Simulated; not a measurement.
The parent structure is K in the bcc (W type) structure (space group Im-3m, No. 229; a = 5.212 Å).

Structures relaxed with plane-wave PAW DFT at the PBEsol level (unnamed code 420 eV), scalar-relativistic without spin-orbit coupling, earlier PAW set.

Base:

Simulated powder pattern, Mo Kα, λ = 0.71073 Å (kinematic, ideal powder, no thermal factors, no anomalous dispersion; the 10 strongest lines at most, above 2 %, up to 2θ = 40°):

| 2θ (°) | I/Imax (%) | hkl |
|---|---|---|
| 11.07 | 100 | (110) |
| 15.67 | 20 | (200) |
| 19.23 | 43 | (211) |
| 22.24 | 13 | (220) |
| 24.90 | 18 | (310) |
| 27.32 | 4.4 | (222) |
| 29.56 | 20 | (321) |
| 33.63 | 9.8 | (411) |
| 35.50 | 5.4 | (420) |
| 37.30 | 4.6 | (332) |

Perturbation: a fraction x = 0.5 of the K sites is given to H, ordered in a cell of 4 atoms (starting symmetry Imma) and fully relaxed.

Starting cell:

```yaml
crystal:
  lattice:
    - [0.00000, 0.00000, -4.19305]
    - [-4.19305, 4.19305, 0.00000]
    - [6.28957, 2.09652, 2.09652]
  atoms:
    - { symbol: K, position: [0.00000, 0.00000, 0.00000] }
    - { symbol: H, position: [0.50000, 0.50000, 0.00000] }
    - { symbol: K, position: [0.25000, 0.75000, 0.50000] }
    - { symbol: H, position: [0.75000, 0.25000, 0.50000] }
```

After the change:

Simulated powder pattern, Mo Kα, λ = 0.71073 Å (kinematic, ideal powder, no thermal factors, no anomalous dispersion; the 10 strongest lines at most, above 2 %, up to 2θ = 40°):

```json
[
 {"2θ (°)": "11.20", "I/Imax (%)": "100", "hkl": "(101)"},
 {"2θ (°)": "11.78", "I/Imax (%)": "53", "hkl": "(004)"},
 {"2θ (°)": "13.97", "I/Imax (%)": "56", "hkl": "(013)"},
 {"2θ (°)": "16.41", "I/Imax (%)": "85", "hkl": "(112)"},
 {"2θ (°)": "18.32", "I/Imax (%)": "26", "hkl": "(105)"},
 {"2θ (°)": "21.72", "I/Imax (%)": "18", "hkl": "(020)"},
 {"2θ (°)": "23.50", "I/Imax (%)": "27", "hkl": "(116)"},
 {"2θ (°)": "24.50", "I/Imax (%)": "21", "hkl": "(121)"},
 {"2θ (°)": "24.78", "I/Imax (%)": "23", "hkl": "(024)"},
 {"2θ (°)": "25.92", "I/Imax (%)": "17", "hkl": "(213)"}
]
```

The indices refer to each structure's own conventional cell; one index is shown for lines that coincide. The space group is now I4_1/amd (No. 141).

The changed cell is a hypothetical ordered form of KH; real potassium hydride has the rock-salt structure. Stability against distortions was not tested. Under x(H) = 0.5, 4 atoms, Imma the cell changed shape so far that it is another structure.
